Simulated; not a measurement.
A 32-atom cell of Cd(S,Se) started in the wurtzite structure, site fractions S 0.188, Se 0.812, short-range order -0.03 among the nearest mixed sites (0 is random, a negative value favours unlike neighbours), space group Cm at the end. The mixed sublattice has 16 sites.

The mixing enthalpy is taken against the end members in the wurtzite type, relaxed in the same cell and mesh.

The numbers are results of PBE (plane waves to 420 eV, PAW), not measurements. No spin–orbit coupling; PBE gaps are too small against experiment. Its k-point mesh 4×4×2, Fermi–Dirac width 0.01 eV.

```json
[
 {"cell": "CdS", "energy at zero smearing (eV)": "-146525.296"},
 {"cell": "CdSe", "energy at zero smearing (eV)": "-219596.707"},
 {"cell": "Cd16S3Se13", "energy at zero smearing (eV)": "-205895.704"}
]
```

Task: Work out the mixing enthalpy per mixed site and the interaction parameter Ω of a regular solution.

Result: With x = 13/16 of the second end member, ΔH = [-205895.704 − 3/16 × (-146525.296) − 13/16 × (-219596.707)] / 16 = 7.1 meV against the separate end members. Ω = ΔH / x(1 − x) = 47 meV, which puts the top of the miscibility gap of this model at Ω / 2k = 270 K.
